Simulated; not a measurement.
Take Mg2Si (space group Fm-3m, No. 225; a = 6.365 Å) as the base. Axes: x, y, z lie along the cube axes.

All numbers come from PBE (PAW, no SOC).

Modification: tensor shear ε_xy = −0.46 % (engineering shear γ = -0.0092); the atoms relax in the strained cell.

Question: Predict the stress tensor and what it implies for the stiffness.

Answer: Stress of the strained cell less that of the base (GPa, compression positive):
```
   0.00    0.41    0.00
   0.41    0.00    0.00
   0.00    0.00    0.00
```

Then −Δσ/γ with γ = 2ε = -0.0092 gives relaxed-ion elastic constants: C66 ≈ 44 GPa.

Whether these cells are dynamically stable was not tested.
